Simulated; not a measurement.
## A computed series for CoSi2: pressure series

Base system: CoSi₂ (space group Fm-3m, No. 225; a = 5.315 Å; non-magnetic).

Cell and atoms are relaxed at each pressure.

Method: r2SCAN (plane waves to 500 eV, PAW, no SOC), earlier PAW set.

Notes on the quantities. enthalpy: H = E + PV relative to the base's energy.

| variant | density | shortest interatomic distance | enthalpy |
|---|---|---|---|
| base | 5.09 g/cm³ | 2.301 Å | – |
| pressure −2 GPa | 5.04 g/cm³ | 2.309 Å | -0.16 eV/atom |
| pressure −1 GPa | 5.07 g/cm³ | 2.305 Å | -0.08 eV/atom |
| pressure 1.8 GPa | 5.14 g/cm³ | 2.294 Å | +0.14 eV/atom |
| pressure 4.2 GPa | 5.20 g/cm³ | 2.286 Å | +0.32 eV/atom |
| pressure 9 GPa | 5.31 g/cm³ | 2.270 Å | +0.69 eV/atom |
| pressure 18 GPa | 5.50 g/cm³ | 2.243 Å | +1.35 eV/atom |
| pressure 30 GPa | [?] | 2.213 Å | +2.20 eV/atom |
| pressure 45 GPa | 5.98 g/cm³ | 2.182 Å | +3.22 eV/atom |
| pressure 60 GPa | 6.20 g/cm³ | [?] | +4.20 eV/atom |

Problem. Fill in the withheld entries from the trend.

Solution. 
- pressure 30 GPa, density: 5.73 g/cm³
- pressure 60 GPa, shortest interatomic distance: 2.155 Å

Load acts through the strain it causes; cell and atoms are relaxed under it. No phonon test of stability was made. Competing high-pressure phases were not computed. Starting moments died away, wholly or in part, for the base; another magnetic solution may exist. All final runs are without spin polarisation. An odd electron count without spin: CoSi2.

The program is a first-principles code.
